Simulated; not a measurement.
The starting structures come from a database of crystals and need not be the phases stable at ambient conditions.

 Where the default PAW files enter, the runs use the earlier of the program's two default sets.

Crystal: Bi₂TeSe₂ (R-3m, not sure to be the ambient phase, 5 atoms a cell, 29.9 Å³ an atom); both levels run on this one cell.

Complex bands along the normal of (001) by the program (plane waves, PAW, no spin-orbit coupling). r2SCAN gives a gap of 0.82 eV and a slowest mid-gap decay of 0.117 1/Å.

Question: What does PBE give on the same cell, and what does that do to the current through 2 nm?

Answer: Gap 0.54 eV, κ = 0.101 1/Å. The mid-gap transmission through 2 nm changes by exp(2 × 20 × (0.117 − 0.101)) = a factor of 1.9 against r2SCAN.

The program is an electronic-structure code.
